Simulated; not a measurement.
A periodic model of amorphous In$_{24}$O$_{39}$La$_{2}$:

```
CELL_PARAMETERS angstrom
     10.00879     0.18540    -0.16634
      0.18540     9.68979     0.10622
     -0.16634     0.10622     9.91826
ATOMIC_POSITIONS crystal
  In 0.43919 0.63233 0.84941
  In 0.86990 0.15885 0.90252
  In 0.15692 0.05976 0.38556
  In 0.26349 0.17805 0.02483
  In 0.15629 0.14205 0.71339
  In 0.37364 0.51932 0.20179
  In 0.90716 0.75621 0.90934
  In 0.06943 0.69673 0.27480
  In 0.85589 0.21335 0.50936
  In 0.22713 0.83239 0.01613
  In 0.77477 0.53381 0.39706
  In 0.13372 0.42954 0.46283
  In 0.62069 0.29926 0.08971
  In 0.67002 0.64925 0.12851
  In 0.13594 0.45665 0.91927
  In 0.47471 0.66151 0.48240
  In 0.94523 0.33016 0.17371
  In 0.60520 0.92847 0.93520
  In 0.76913 0.86483 0.59899
  In 0.47653 0.99523 0.25132
  In 0.15407 0.75751 0.65372
  In 0.49294 0.29412 0.45524
  In 0.48225 0.28033 0.79726
  In 0.42901 0.95311 0.62143
  O  0.69947 0.69579 0.92137
  O  0.62442 0.88832 0.15148
  O  0.19038 0.02063 0.90058
  O  0.38172 0.73563 0.65352
  O  0.69090 0.66602 0.55908
  O  0.92612 0.42843 0.53219
  O  0.79935 0.17648 0.10838
  O  0.21170 0.96441 0.59991
  O  0.61433 0.93422 0.72343
  O  0.75940 0.44128 0.19350
  O  0.94759 0.79639 0.70345
  O  0.83702 0.70439 0.27499
  O  0.46367 0.88357 0.42825
  O  0.04161 0.89410 0.35536
  O  0.26401 0.38573 0.08331
  O  0.68365 0.35472 0.51064
  O  0.42656 0.81849 0.94886
  O  0.27243 0.04282 0.20227
  O  0.02709 0.80498 0.07597
  O  0.03833 0.26311 0.99517
  O  0.45623 0.16895 0.62147
  O  0.26961 0.70808 0.19467
  O  0.35912 0.46432 0.41737
  O  0.77094 0.02157 0.45690
  O  0.81601 0.95757 0.94305
  O  0.94548 0.16834 0.70493
  O  0.97243 0.17915 0.33295
  O  0.19432 0.22858 0.51222
  O  0.21366 0.65506 0.85590
  O  0.13610 0.63996 0.48628
  O  0.52314 0.20784 0.26638
  O  0.48542 0.14857 0.97629
  O  0.06513 0.47733 0.26306
  O  0.69801 0.29804 0.86468
  O  0.51547 0.50451 0.03958
  O  0.51636 0.48116 0.72683
  O  0.94356 0.53630 0.88380
  O  0.56030 0.59618 0.30506
  O  0.25852 0.30293 0.81330
  La 0.85011 0.96282 0.23020
  La 0.76464 0.48932 0.73328
```

Methods: PBE, scalar-relativistic without spin-orbit coupling; r2SCAN, scalar-relativistic without spin-orbit coupling; HSE06, scalar-relativistic without spin-orbit coupling. Neutral PBE cell, relaxed on the zone centre alone; sampling for its pressure and energy: a 2×2×2 Γ-centred mesh; Fermi-Dirac width 0.02 eV; no spin polarisation. Exact exchange is cut at the faces of this 10 Å cell, which leaves hybrid gaps a finite-size error.

A CHGNet melt-quench gave the starting glass, which DFT then relaxed. O atoms were pushed apart under 1.9 Å during the dynamics, to hinder bonds among them. The hot cell started wider than the set density and was brought back towards it in steps. It is the lowest in DFT energy of 2 quenches. It is a model cell: composition and starting density were chosen by hand, and all elements were melted together. No dispersion term was used. Its density started from a set value of 6.51 and ended at 6.32 g/cm³. The quench (nominally 280 K/ps over its main leg) was far faster than any real one, so the model tends to hold more defects than a real film. A cell of this size samples the disorder only roughly. Volume and shape were free in the relaxation.

**Question.** Give the pressure, the energy against reference phases and the spacing of the highest filled and lowest empty levels.

**Answer.** 
| Quantity | Value |
|---|---|
| Pressure on a 2×2×2 Γ-centred mesh | 0.09 GPa |
| Largest force and stress component on that mesh (the relaxation ran on the zone centre alone) | 0.07 eV/Å and 0.2 GPa |
| Energy relative to bixbyite In2O3 + hexagonal La2O3 (lowest mix at this level among the phases computed, not always the ambient ones) | 0.151 eV/atom |
| Level gap on a 2×2×2 Γ-centred mesh (PBE) | 0.64 eV |
| Level gap at the zone centre (PBE) | 0.63 eV |
| Level gap at the zone centre (r2SCAN) | 1.08 eV |
| Level gap at the zone centre (HSE06) | 2.04 eV |
| Distance between the nearest levels spread over more than a fifth of the atoms or a third of the atoms of their main element (six at least) (PBE, zone centre) | 0.72 eV |

**Question.** At PBE and the zone centre, how localised are the states just below and above the Fermi level (participation number: the atoms over which a state spreads)?

**Answer.** The highest filled state is spread over 5.8 atoms' worth, largest on O39, with weights by element (charge in smoothed Voronoi cells) O 0.96, In 0.04, La 0.01. The lowest empty state is spread over 60.4 atoms' worth, largest on O38, with weights by element (charge in smoothed Voronoi cells) O 0.57, In 0.41, La 0.01.

At PBE the levels at the filled edge of the gap are localised (band-tail or defect states).

Neighbours within In-In 3.12 Å, In-O 2.58 Å, In-La 3.54 Å, O-O 1.58 Å, O-La 3.00 Å, La-La 3.96 Å count as bonded. Two cations that share two anions don't count as bonded, nor two that share one unless they lie closer than In-In 3.04 Å, In-La 3.45 Å, La-La 3.85 Å.

Added carriers, by PBE, scalar-relativistic without spin-orbit coupling run with an electronic-structure code on the zone centre alone. Charged cells keep the cell fixed and stand in a uniform background, with no image correction, at a width of 0.01 eV; where the count is odd the moment is locked at 1 μB, unless the neutral cell bore moments. Each starts from the undistorted neutral geometry alone. PBE's self-interaction favours spread-out carriers, so it can miss traps that a hybrid finds.

**Question.** What happens at PBE when the cell takes an extra electron and the atoms relax?

**Answer.** Relaxation lowers the charged cell by 0.01 eV. The largest moves are O48 0.02 Å, In16 0.02 Å, O37 0.02 Å, In12 0.02 Å. The level that holds the added charge spreads over 60.3 atoms' worth, most on O38 (weight 0.03): a carrier spread over the cell. No bond crosses its cut-off with a change of over 0.15 Å (metal-metal contacts aside). Made neutral again at that geometry, the cell lies +0.01 eV from the neutral start.

**Question.** What happens at PBE when the cell takes a hole and the atoms relax?

**Answer.** Relaxation lowers the charged cell by 0.12 eV. The largest moves are O57 0.25 Å, O39 0.21 Å, O30 0.16 Å, O63 0.10 Å. The level that was emptied spreads over 3.5 atoms' worth, most on O39 (weight 0.40): a localised (trapped) carrier, which neighbours of that atom can share. No bond crosses its cut-off with a change of over 0.15 Å (metal-metal contacts aside). Made neutral again at that geometry, the cell lies +0.51 eV from the neutral start (a closed shell was imposed there, with levels 0.08 eV apart, so this is an upper bound).
